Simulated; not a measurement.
```yaml
crystal:
  lattice:
    - [-5.81499, 5.81349, 5.81446]
    - [5.81476, -5.80937, 5.81012]
    - [5.81694, 5.81132, -5.81034]
  atoms:
    - { symbol: Mg, position: [0.00172, 0.24007, 0.74025] }
    - { symbol: Mg, position: [0.99993, 0.49949, 0.50133] }
    - { symbol: Mg, position: [0.99493, 0.73861, 0.24964] }
    - { symbol: Mg, position: [0.24009, 0.98923, 0.75141] }
    - { symbol: Mg, position: [0.00873, 0.00894, 0.99619] }
    - { symbol: Mg, position: [0.23927, 0.25074, 0.48889] }
    - { symbol: Zn, position: [0.24386, 0.49580, 0.24979] }
    - { symbol: Mg, position: [0.49093, 0.75121, 0.75073] }
    - { symbol: Zn, position: [0.24930, 0.74832, 0.99376] }
    - { symbol: Mg, position: [0.49529, 0.99305, 0.49466] }
    - { symbol: Mg, position: [0.49949, 0.26415, 0.26004] }
    - { symbol: Mg, position: [0.75255, 0.50502, 0.73967] }
    - { symbol: Mg, position: [0.50854, 0.51207, 0.01421] }
    - { symbol: Zn, position: [0.75605, 0.74780, 0.49967] }
    - { symbol: Mg, position: [0.75759, 0.99729, 0.26031] }
    - { symbol: Mg, position: [0.76210, 0.26007, 0.01069] }
    - { symbol: Se, position: [0.24658, 0.50306, 0.00477] }
    - { symbol: S, position: [0.24361, 0.74473, 0.75312] }
    - { symbol: Se, position: [0.24468, 0.99918, 0.50049] }
    - { symbol: Se, position: [0.49950, 0.25050, 0.00169] }
    - { symbol: S, position: [0.24702, 0.25876, 0.24728] }
    - { symbol: Se, position: [0.49819, 0.49929, 0.75007] }
    - { symbol: Se, position: [0.50087, 0.73840, 0.49285] }
    - { symbol: Se, position: [0.75392, 0.00026, 0.00415] }
    - { symbol: Se, position: [0.49497, 0.99804, 0.24132] }
    - { symbol: Se, position: [0.75211, 0.25059, 0.74722] }
    - { symbol: S, position: [0.75468, 0.50915, 0.49674] }
    - { symbol: Se, position: [0.00732, 0.75377, 0.00117] }
    - { symbol: S, position: [0.75673, 0.75091, 0.26324] }
    - { symbol: S, position: [0.99041, 0.98904, 0.73805] }
    - { symbol: S, position: [0.99828, 0.25151, 0.49852] }
    - { symbol: S, position: [0.01077, 0.50096, 0.25811] }
```

The mixing enthalpy is taken against the end members in the zinc blende type (which need not be the stable form of MgS and MgSe), relaxed in the same cell and mesh, weighted by the products of the site fractions.

Computed with PBE (plane waves to 420 eV, PAW). Spin–orbit coupling is left out; PBE gaps are too small against experiment. Its k-point mesh 3×3×3, Fermi–Dirac width 0.01 eV.

Q: Give the composition and order of this alloy cell, and its volume, bond lengths, mixing enthalpy and gap.

A: A 32-atom cell of (Zn,Mg)(S,Se) started in the zinc blende structure, site fractions Zn 0.188, Mg 0.812, S 0.438, Se 0.562, short-range order -0.09 among the nearest mixed sites of the first mixed sublattice (0 is random, a negative value favours unlike neighbours), space group P1 at the end.
| Item | Result |
|---|---|
| volume per atom | 24.56 Å³ |
| Mg–Se bonds (within 1.22 times the sum of covalent radii) | 2.579 Å on average, from 2.558 to 2.606 (30) |
| Mg–S bonds (within 1.22 times the sum of covalent radii) | 2.479 Å on average, from 2.464 to 2.492 (22) |
| S–Zn bonds (within 1.22 times the sum of covalent radii) | 2.392 Å on average, from 2.388 to 2.398 (6) |
| Se–Zn bonds (within 1.22 times the sum of covalent radii) | 2.498 Å on average, from 2.481 to 2.517 (6) |
| mixing enthalpy per site of the first mixed sublattice | 27 meV |
| departure of the mean lattice parameter from Vegard's line | under 0.15 %, inside the noise of the relaxations |
| PBE gap over the mesh and listed points off it | 2.43 eV |
